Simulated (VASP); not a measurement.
## Bulk modulus of rock-salt oxides and chalcogenides of divalent metals: r2SCAN against PBE

VASP (plane waves, PAW); cells keep the symmetry of their structure type. Static lattice, from a third-order Birch-Murnaghan fit over five volumes at each level.

Here x stands for PBE B0 and y for r2SCAN B0.

```
solid  PBE B0 (GPa)  r2SCAN B0 (GPa)  cut-off (eV)
-----  ------------  ---------------  ------------
BaTe           28.3                ?           520
SrTe           32.3             34.9           520
SnTe           40.3             43.9           520
BaS            41.3             44.1           520
PbSe           46.5             51.3           520
CaSe           47.8             51.8           520
PbS            52.8             57.8           520
MgS            74.7             80.9           520
MgO           151.7            170.4           520
```

Q: Fit y against x with a straight line, and predict the withheld value at x = 28.3.

A: With u = x - 61, the rows have u = -28.70, -20.70, -19.70, -14.50, -13.20, -8.20, 13.70, 90.70. Means: u -0.075000, y 66.89. About the means, the sum of products is 11923 and the sum of squares of u is 10506; the slope is their ratio. Least squares gives y = 66.97 + 1.13486·u. Residuals (row less fit): 0.50, 0.42, -0.51, 0.79, -0.19, 0.14, -1.62, 0.50; standard error 0.84 (degrees of freedom: 6). The slope is 1.13 with a standard error of 0.0082. At the withheld row, u = -32.70, so y = 66.97 + 1.13486 × (-32.70) = 29.86 GPa. The calculation gives 30.4 GPa, 0.54 GPa above the prediction (0.4 % of the range of y in the table). The row lies outside the fitted rows, so this is an extrapolation. From the scatter of the fitted rows alone, a prediction at this place has a standard error of 0.93 GPa, so the miss is 0.6 times that.

SnTe stands in this structure, which distorts at low temperature. The rows are a random draw from the solids of this series computed here; series whose standard error about the line passes 12 to 30 % of the range of y, or with no trend, aren't shown in this form.
